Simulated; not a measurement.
Functionals compared on the (0001) surface of MgB2 in its 1x1 cell (cut with top plane Mg, bottom plane 2 B), outermost plane spacing 1.76 Å in the ideal cut, in the program (plane waves, PAW). The structure was relaxed with PBE; the other rows are single points on it, each with its references at the same level. Cutoff 420 eV (500 eV for r2SCAN). The surface energy is the mean of two unlike faces.

Set-up: 12 atoms, B8Mg4, 12.3 Å thick at the start; mesh 14x14x1; 0.1 eV smearing; dipole correction on; all atoms relaxed; held to the start's symmetry, so lower structures may exist; no spin, no spin-orbit, no U. These notes are the PBE run's.

```csv
functional,surface energy (J/m²),work function of the top face (eV),rough cost of the single point
PBE,1.97,4.18,–
LDA,2.26,4.29,roughly 29 core-seconds
PBEsol,?,?,very roughly 25 core-seconds
RPBE,1.83,4.13,about 27 core-seconds (a rough figure)
r2SCAN,2.17,4.27,about 50 core-seconds (a rough figure)
```

**Question.** Fill in the missing entries.

**Answer.** 
- PBEsol, surface energy (J/m²): 2.15
- PBEsol, work function of the top face (eV): 4.22

The program is a code for electronic structure.
